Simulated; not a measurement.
Phonon-limited transport in metals: Li (Fm-3m) under several functionals (unnamed code without spin-orbit coupling). The PBE cell:

Space group Fm-3m (No. 225); a = b = c = 4.325 Å, α = β = γ = 90.00°

```json
[
 {"atom": "Li", "site": "4a", "symmetry": "m-3m", "x": "0.0000", "y": "0.0000", "z": "0.0000"}
]
```
(The calculation used a cell of 1 atom; values per cell refer to that cell.)

```csv
Functional,cell relaxed with,volume (Å³/atom),resistivity at 300 K,mean free path at 300 K,electron-phonon coupling λ,logarithmic mean phonon energy
LDA,LDA,18.95,11.1 μΩ·cm,9.0 nm,0.44,18.7 meV
PBE,PBE,20.23,9.8 μΩ·cm,10.5 nm,0.39,19.0 meV
```

Metals; harmonic phonons alone scatter; means over directions. The mean free path is weighted by the current that each state carries. Halving the electron mesh moves these values by up to 7 %; q meshes are mostly untested. Spin-orbit coupling is left out.

Li (Fm-3m) is not the form stable at room temperature and pressure; it is a metastable, high-pressure, high- or low-temperature or hypothetical form.
